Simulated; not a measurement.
By hand: energy change on adding Sn to slab B from Sn (white tin)

We look at the energy change on adding Sn to slab B from Sn (white tin). Reaction: cell B + Sn (white tin) → cell A. The sign is products less reactants.

A: a slab of Ru (hcp, P6₃/mmc) cut along (0001), 37 atoms, hexagonal cell of 8.17 Å (57.7 Å²), symmetry P3m1, 8.6 Å thick under 16 Å of vacuum, in-plane vectors held at the crystal's; planes from bottom to top: Ru9 × 4 | Sn, its two faces unlike (dipole correction applied); added, foreign or displaced atoms, above the top plane: Sn bound to 3 Ru at 2.74 Å; against B it holds Sn more, on a cell with nine atoms a plane. Spin state of A with PBE: run without spin.

B: a slab of Ru (hcp, P6₃/mmc) cut along (0001), 36 atoms, hexagonal cell of 8.17 Å (57.7 Å²), symmetry P-3m1, 6.3 Å thick under 16 Å of vacuum, in-plane vectors held at the crystal's; planes from bottom to top: Ru9 × 4; all atoms within 0.5 Å of the crystal's sites, so no reconstruction; spin state with PBE: run without spin.

Method: PAW, neutral cells at 0 K with nuclei at rest, on structures from PBE. The program runs with its default PAW set. Other levels take these structures. The lattices are those relaxed with PBE, so at other levels the solids can be strained. Larger cells are relaxed from a start prepared with the learned potential CHGNet, on a coarser mesh till forces fall under 0.03 eV/Å, which some starts already meet. A dispersion term (D3(BJ), or D4 for r2SCAN) was computed beside these levels and is taken off wherever the name lacks it. Spin-orbit coupling is left out. Cell A has symmetry P3m1 and got no random move, so less symmetric positions, which may lie lower, weren't tried.

Total energies of the cells in eV, at zero smearing width. They compare only within one column; the weights balance every element.

| cell | atoms | weight | r2SCAN |
|---|---|---|---|
| A: Ru(0001) slab with Sn | 37 | +1 | -218084.20281 |
| B: Ru(0001) slab | 36 | −1 | -212044.48916 |
| Sn (white tin) | 2 | −1/2 | -12077.02258 |

r2SCAN: (-218084.20281) − (-212044.48916) − 1/2 × (-12077.02258) = -1.202 eV.

What follows from the r2SCAN value: Per mole of the reaction as written, -1.202 eV × 96.485 = -116.0 kJ.
